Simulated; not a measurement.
**GaN: band gap against strain**

GaN (zinc blende, F-43m, 11.763 Å³/atom at rest) under an equal strain ε in the (111) plane with the normal axis free, as in a coherent film. PBE in a plane-wave DFT program (PAW, default set), 420 eV, 12×12×12 Γ-centred mesh, Fermi-Dirac smearing 0.05 eV; ions are relaxed within the symmetry of each cell. Gaps are the smallest over the k-mesh and a band path, without spin-orbit coupling; in all rows the valence edge lies at Γ and the conduction edge at Γ.

Here s stands for strain and Eg for gap.

| strain (%) | gap (eV) |
|---|---|
| -2.50 | ? |
| -1.25 | 1.620 |
| -0.83 | 1.596 |
| -0.42 | 1.570 |
| 0.00 | 1.541 |

Taking a straight line for Eg over the 4 complete rows: Means: s -0.62500, Eg 1.5817. About the means, the sum of products is -0.054705 and the sum of squares of s is 0.86530; the slope is their ratio. Least squares gives Eg = 1.5422 - 0.06322·s. Residuals (row less fit): -0.0012, 0.0013, 0.0012, -0.0012; standard error 0.0018 (degrees of freedom: 2). Over these rows the gap moves by -6.3 ± 0.2 eV per unit strain.

**Question.** Predict the withheld Eg at s = -2.50 from the fit, and compare with the calculation.

**Answer.** Eg = 1.5422 - 0.06322 × (-2.50) = 1.7003 eV. The calculation gives 1.671 eV, 0.0293 eV below the prediction (22.5 % of the range of Eg in the table). The row lies outside the fitted rows, so this is an extrapolation. From the scatter of the fitted rows alone, a prediction at this place has a standard error of 0.0041 eV, so the miss is 7.1 times that.

One order more, fitted to all 7 runs of the series, follows each within 0.001, so the miss is the next term of a smooth law. GaN is here a metastable form; wurtzite is the usual one. Rows are the converged runs of the series near zero and its far end; series whose fitted rows scatter by over a few per cent of the range, as at a crossing or softening among them, aren't shown in this form. Most that stay on the fit to the last digits aren't either.
